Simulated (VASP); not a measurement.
# Mg2Ge: stress against strain

Mg2Ge (antifluorite, Fm-3m, 21.917 Å³/atom and stress up to 0.13 GPa in the relaxed cell, cube axes along x, y and z) under an equal strain ε along x and y, with z held. PBE in VASP (plane waves, PAW), 480 eV, 8×8×8 Γ-centred mesh, Gaussian smearing 0.05 eV; ions are relaxed, or left where forces stay under 0.02 eV/Å, within the symmetry of each cell. Stress is positive for a compressed cell.

Here s stands for strain and y for stress xx.

```
strain (%)  stress xx (GPa)
----------  ---------------
-1.00                  1.51
-0.50                  0.80
0.00                   0.13
0.50                  -0.51
1.00                  -1.12
2.50                      ?
```

**Question.** Fit y against s with a straight line, and predict the withheld value at s = 2.50.

**Answer.** Means: s 0, y 0.162. About the means, the sum of products is -3.2850 and the sum of squares of s is 2.5000; the slope is their ratio. Least squares gives y = 0.162 - 1.3140·s. Residuals (row less fit): 0.034, -0.019, -0.032, -0.015, 0.032; standard error 0.036 (degrees of freedom: 3). The slope gives the elastic constants C11 + C12 = 131 ± 2 GPa (± standard error of the fit, which holds the terms cut off). At the withheld row, y = 0.162 - 1.3140 × 2.5 = -3.123 GPa. The calculation gives -2.79 GPa, 0.333 GPa above the prediction (7.7 % of the range of y in the table). The row lies outside the fitted rows, so this is an extrapolation. From the scatter of the fitted rows alone, a prediction at this place has a standard error of 0.068 GPa, so the miss is 4.9 times that.

A polynomial of degree 2 through the 11 other runs of the series gives -2.77 there, so most of the miss is curvature that the fit leaves out. Rows are the converged runs of the series near zero and its far end, less any whose ions stayed unrelaxed beside relaxed ones; series whose fitted rows scatter by over a few per cent of the range, as at a crossing or softening among them, aren't shown in this form. Most that stay on the fit to the last digits aren't either.
